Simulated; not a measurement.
Co on the 1x1 (100) surface of rock-salt TiC (cut with top plane C + Ti), one in a 2x2 cell, energies for each (37.6 Å²). Energies are against an atom of hcp Co, ferromagnetic, without zero-point or thermal terms; each row is named by its start.

Host crystal: rock-salt TiC, a metal or without a clear band gap (PBE).

The numbers are results of PBE (plane waves to 420 eV, PAW), not measurements.

Slab: 33 atoms, 6.6 Å thick at the start under the adsorbate (thin: gaps and levels are the slab's own); k 5x5x1, smearing 0.1 eV, dipole-corrected; 16 atoms held, the rest relaxed; each run with such symmetry as its start has; spin-polarised, no spin-orbit, no U, no dispersion correction.

A negative adsorption energy means that the adsorbate is more stable on the surface than in its reference. Starts that drift may end in the same place. Heights count from the host atoms within 0.3 Å of the top one.

| starting site | E_ads (eV) | height (Å) | nearest host atom (Å) | bonded to | Δ work function (eV) | lateral drift (Å) | moment (μB) |
|---|---|---|---|---|---|---|---|
| top C | 2.11 | 1.74 | C 1.74 | C + 4 Ti | -1.25 | 0.0 | 1.6 |
| top Ti | ? | ? | Ti 2.16 | Ti | -0.95 | 0.0 | 1.8 |
| hollow C-C-Ti-Ti | 1.88 | ? | C 1.97 | 2 C + 2 Ti | -0.91 | 0.0 | 1.5 |
| bridge C-Ti (span 2.2 Å) | 2.11 | 1.74 | C 1.74 | C + 4 Ti | -1.25 | 1.1 | 1.6 |

What belongs in the gaps?


- top Ti, E_ads (eV): 4.07
- top Ti, height (Å): 1.96
- hollow C-C-Ti-Ti, height (Å): 1.44
